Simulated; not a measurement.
Take ZrO2 in the fluorite structure (space group Fm-3m, No. 225; a = 5.0891 Å) as the base. Axes: x, y, z lie along the cube axes.

Computed with an electronic-structure code, r2SCAN, PAW, cutoff 500 eV, spin-orbit coupling left out, earlier PAW set.

Small strains at fixed cell, atoms relaxed; stresses less that of the base, compression positive, in the order xx, yy, zz, yz, xz, xy:

| strain tensor components (%) | stress (GPa) |
|---|---|
| -0.76, -0.08, -0.66, -0.42, 0.14, -0.08 | 5.23, 2.02, 4.76, 0.63, -0.21, 0.12 |
| 0.00, -0.92, 0.00, 0.00, 0.00, 0.00 | 0.99, 5.29, 0.99, 0.00, 0.00, 0.00 |
| 0.00, 1.28, 0.00, 0.00, 0.00, 0.00 | -1.25, -7.02, -1.25, 0.00, 0.00, 0.00 |
| 0.00, 0.00, 0.00, 0.39, 0.00, 0.00 | 0.01, 0.01, 0.01, -0.55, 0.00, 0.00 |

Task: Extract the cubic elastic constants and what follows from them, and test mechanical stability.

Result: With σ_ii = C11 ε_ii + C12 (tr ε − ε_ii) and σ_ij = 2 C44 ε_ij (tension positive), least squares gives C11 ≈ 566 GPa, C12 ≈ 107 GPa and C44 ≈ 72 GPa (good to about 1 GPa or a few per cent; finite strains leave residuals up to 0.2 GPa). Then B = (C11 + 2 C12)/3 ≈ 260 GPa, C′ = (C11 − C12)/2 ≈ 230 GPa and the Zener ratio C44/C′ ≈ 0.3. The Born criteria for a cubic crystal are met. Phonon stability is a separate test, not made here.

Stability against atomic displacements that enlarge the three-atom primitive cell was not tested. This is not the structure that ZrO2 has at room temperature and ambient pressure.
